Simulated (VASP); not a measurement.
# NbC: transverse stress against strain

NbC (rock salt, Fm-3m, 11.001 Å³/atom and stress up to 0.13 GPa in the relaxed cell, cube axes along x, y and z) under a strain ε along a cube axis (axis z), the other axes held. PBEsol in VASP (plane waves, PAW), 600 eV, 18×18×18 Γ-centred mesh, Methfessel-Paxton smearing 0.10 eV; ions are relaxed, or left where forces stay under 0.02 eV/Å, within the symmetry of each cell. Stress is positive for a compressed cell.

Here s stands for strain and y for stress xx.

```
strain (%)  stress xx (GPa)
----------  ---------------
-1.50                  2.01
-0.50                  0.56
0.00                  -0.13
0.50                  -0.80
1.00                  -1.44
3.00                      ?
```

### Question
Fit y against s with a straight line, and predict the withheld value at s = 3.00.

### Answer
Means: s -0.10000, y 0.040. About the means, the sum of products is -5.1150 and the sum of squares of s is 3.7000; the slope is their ratio. Least squares gives y = -0.098 - 1.3824·s. Residuals (row less fit): 0.034, -0.033, -0.032, -0.011, 0.040; standard error 0.041 (degrees of freedom: 3). The slope gives the elastic constant C12 = about 140 GPa. At the withheld row, y = -0.098 - 1.3824 × 3.0 = -4.245 GPa. The calculation gives -3.70 GPa, 0.545 GPa above the prediction (9.5 % of the range of y in the table). The row lies outside the fitted rows, so this is an extrapolation. From the scatter of the fitted rows alone, a prediction at this place has a standard error of 0.080 GPa, so the miss is 6.8 times that.

A polynomial of degree 2 through the 10 other runs of the series gives -3.78 there, so most of the miss is curvature that the fit leaves out. In a metal these values are sensitive to mesh and smearing; energies are taken to zero smearing, stresses follow the free energy. The runs aren't spin-polarised. For NbC: the electron count is odd and the run is not spin-polarised, which forces a metal. For NbC: vASP warned that the highest band is occupied, so more bands are needed. Rows are the converged runs of the series near zero and its far end, less any whose ions stayed unrelaxed beside relaxed ones; series whose fitted rows scatter by over a few per cent of the range, as at a crossing or softening among them, aren't shown in this form. Most that stay on the fit to the last digits aren't either.
